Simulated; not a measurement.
Start from a 16-atom supercell of SrO in the rock salt structure (space group Fm-3m, No. 225; a = 5.160 Å) at its relaxed geometry.

Computed with r2SCAN, no SOC.

Before the change:

The pressure is 0.0 GPa and the mean distance from the defect site to its nearest host atoms comes out as 4.88 bohr.

Now apply this change: a neutral Ba on a Sr site, atoms relaxed at fixed cell, starting from a slightly rattled geometry.

Q: What happens to the pressure, largest displacement of a host atom from its site in the perfect cell and mean distance from the defect site to its nearest host atoms?

A: The pressure goes from zero to 2.9 GPa; the largest displacement of a host atom from its site in the perfect cell amounts to 0.06 Å; the mean distance from the defect site to its nearest host atoms grows by 0.108 bohr (4.88 bohr → 4.98 bohr).

In so small a cell the defect repeats every few ångströms: this is an ordered compound, not a dilute defect. Seeded moments were not kept for Ba on a Sr site. The defect cell is spin-polarised and ends with 0.0 μB.
